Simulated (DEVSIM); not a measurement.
System: TiN/AlN/p-Si capacitor, at 300 K.

| layer (left to right) | material | thickness (nm) | Na (cm⁻³) |
|---|---|---|---|
| 1 | AlN | 12.0 | - |
| 2 | Si | 490 | 1.4e18 |

Metal gate on the left, work function 4.7 eV. Fixed charge at the semiconductor interface 5.7e11 cm⁻² (in units of +e); no interface traps.

Constants are typed, rounded textbook-type inputs, not results; the design itself was drawn at random and stands for no fabricated device. Values at 300 K; Nc and Nv go as T^1.5, mobilities as T to minus their exponent, the gap by Varshni's rule with the affinity fixed.

| parameter | AlN | Si |
|---|---|---|
| gap (eV) | 6.1 | 1.124 |
| affinity (eV) | 1.9 | 4.05 |
| permittivity | 8.5 | 11.7 |
| Nc (cm⁻³) | - | 2.86e19 |
| Nv (cm⁻³) | - | 3.1e19 |
| Varshni α (eV/K) | - | 0.000473 |
| Varshni β (K) | - | 636 |

Model (solved in DEVSIM): 1D Poisson equation in equilibrium, Boltzmann statistics, complete ionisation; no quantum confinement or tunnelling. Metal contacts follow the ideal Schottky-Mott rule: no Fermi-level pinning, no interface dipoles.

The temperature was swept, all else fixed.

```
temperature (K)  flat-band voltage (V)  minimum of the low-frequency capacitance (μF/cm²)
---------------  ---------------------  -------------------------------------------------
250                              -0.57                                              0.231
300                              -0.54                                              0.241
350                              -0.51                                              0.244
400                              -0.47                                              0.252
450                              -0.43                                              0.263
500                              -0.39                                              0.271
```

From the first row to the last the flat-band voltage goes from -0.57 to -0.39. From the first row to the last the minimum of the low-frequency capacitance goes from 0.231 to 0.271.
